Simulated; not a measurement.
**Effect of isotropic strain +1.50 % on Cs**

Start from Cs in the bcc (W type) structure (space group Im-3m, No. 229; a = 6.0072 Å; relaxed with 0.1 eV smearing).

Modification: the cell is scaled by 1.0150 in all directions, atoms relaxed at fixed cell.

Level of theory: PBEsol (PAW; 420 eV plane waves; no spin-orbit coupling). k-mesh 16×16×16 (Γ-centred); smearing 0.1 eV (Fermi–Dirac).

The space group remains Im-3m (No. 229) and the energy increases by 1.3 meV/atom. The pressure falls from 0.00 GPa to -0.08 GPa (compression positive), a small change because Cs is very soft, and the band gap stays zero.

Final structure:

```
Cs
1.0
   -3.04864     3.04864     3.04864
    3.04864    -3.04864     3.04864
    3.04864     3.04864    -3.04864
Cs
1
Direct
  0.00000   0.00000   0.00000
```

No phonon test of stability was made. The final runs are not spin-polarised.
